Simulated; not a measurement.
Starting geometry of a relaxation of a model of amorphous Ta$_{24}$O$_{24}$, as a machine-learned potential (CHGNet) left it. It is a model cell: composition and starting density were chosen by hand, and all elements were melted together. Formal charges leave 72 electrons over.

```
CELL_PARAMETERS angstrom
      8.59387     0.00000     0.00000
      0.00000     8.59387     0.00000
      0.00000     0.00000     8.59387
ATOMIC_POSITIONS crystal
  Ta 0.51880 0.84856 0.27572
  Ta 0.64198 0.72520 0.95286
  Ta 0.06191 0.01686 0.31770
  Ta 0.51319 0.17327 0.19708
  Ta 0.64457 0.02602 0.75777
  Ta 0.81036 0.69373 0.23858
  Ta 0.76761 0.00269 0.10353
  Ta 0.86906 0.28561 0.26311
  Ta 0.83453 0.75724 0.54593
  Ta 0.07765 0.15025 0.96196
  Ta 0.48165 0.52769 0.16546
  Ta 0.12286 0.45141 0.06768
  Ta 0.58826 0.35843 0.48430
  Ta 0.72875 0.03516 0.43689
  Ta 0.27651 0.32848 0.37322
  Ta 0.20132 0.64420 0.49079
  Ta 0.36852 0.95053 0.96189
  Ta 0.98341 0.84210 0.92206
  Ta 0.98213 0.54544 0.80229
  Ta 0.50203 0.74009 0.57432
  Ta 0.03748 0.23222 0.57595
  Ta 0.39009 0.04952 0.49038
  Ta 0.76768 0.27992 0.92894
  Ta 0.40507 0.26658 0.86775
  O  0.95462 0.50711 0.22024
  O  0.40702 0.74275 0.07826
  O  0.83390 0.33490 0.48873
  O  0.04868 0.74431 0.66864
  O  0.16788 0.95230 0.83703
  O  0.56882 0.35729 0.02821
  O  0.41036 0.06423 0.73722
  O  0.68180 0.47208 0.28742
  O  0.15329 0.94775 0.11203
  O  0.45381 0.77006 0.80156
  O  0.11487 0.66536 0.97842
  O  0.67478 0.58234 0.57507
  O  0.32962 0.47285 0.96729
  O  0.24836 0.55883 0.27054
  O  0.12035 0.23751 0.19667
  O  0.14708 0.02671 0.54283
  O  0.91468 0.31738 0.75976
  O  0.39411 0.49407 0.53851
  O  0.18865 0.24368 0.77666
  O  0.76360 0.53469 0.88245
  O  0.78465 0.83366 0.77527
  O  0.04068 0.77165 0.36961
  O  0.60013 0.31416 0.72974
  O  0.10786 0.46852 0.60851
```

These are PBE, scalar-relativistic without spin-orbit coupling (plane waves to 420 eV, PAW) values and carry that method's errors. Sampling: one k-point at (1/4, 1/4, 1/4); Fermi-Dirac width 0.1 eV; no spin polarisation. One k-point is coarse where levels lie close to the Fermi energy, as here: forces can move by some tenths of an eV/Å on a denser mesh. The cell may change its volume, not its shape.

Bonds are counted up to Ta-Ta 3.12 Å, Ta-O 2.76 Å, O-O 1.58 Å. Two cations that share two anions don't count as bonded, nor two that share one unless they lie closer than Ta-Ta 3.04 Å.

Problem. What does the relaxation do?

Solution. The energy falls by 183 meV/atom in 60 steps, and the largest force component goes from 2.04 to 0.019 eV/Å. The run converged. The volume changes by +2.5 %, to 650.5 Å³ (the energy change holds a step of up to some meV/atom where a fresh plane-wave basis is taken at the new cell). Stress components of up to 6.0 GPa stay. Mean coordination at one set of cut-offs (metal atoms count anions alone where O, N, F or Cl are present): Ta 3.58 to 3.58, O 3.58 to 3.58. A later run seeded with moments lost them.

Problem. Which 12 atoms move most, and how (Å, apart from the cell's own change and a common shift)?

Solution. 
```tsv
atom	dx	dy	dz
O36	0.98	0.55	-0.47
O34	1.01	-0.09	-0.47
O33	0.60	-0.76	0.08
Ta9	0.70	0.64	0.22
O48	-0.41	-0.65	-0.59
O28	0.55	-0.67	-0.37
O32	-0.52	-0.68	0.20
O43	0.00	0.85	0.11
Ta12	-0.65	0.51	0.23
O27	-0.47	-0.70	0.08
Ta16	0.27	0.66	-0.41
Ta20	0.61	0.02	-0.54
```
